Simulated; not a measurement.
# Ag under a change: uniaxial stress, 2 GPa tension along x

The reference is Ag in the fcc (Cu type) structure (space group Fm-3m, No. 225; a = 4.149 Å; relaxed with 0.1 eV smearing). Axes: x, y, z lie along the cube axes.

The change: uniaxial stress, 2 GPa tension along x, with the cell and atoms free to relax against it.

Computed with PBE (PAW, no SOC), earlier PAW set. Γ-centred 27×27×27 mesh, Fermi–Dirac width 0.1 eV.

```csv
quantity,base,changed,shift
space group,Fm-3m (No. 225),I4/mmm (No. 139),–
shortest interatomic distance,2.934 Å,2.886 Å,-0.048 Å
energy relative to the base (free energy F),0 meV/atom,+4.4 meV/atom,+4.4 meV/atom
band gap,zero,zero,–
"strain response (xx, yy, zz)",–,"(+4.26, −1.64, −1.64) %",–
secant Young's modulus along x,–,47 GPa,–
mean lateral Poisson ratio,–,0.38,–
```

Stability under load was not tested beyond the relaxation.
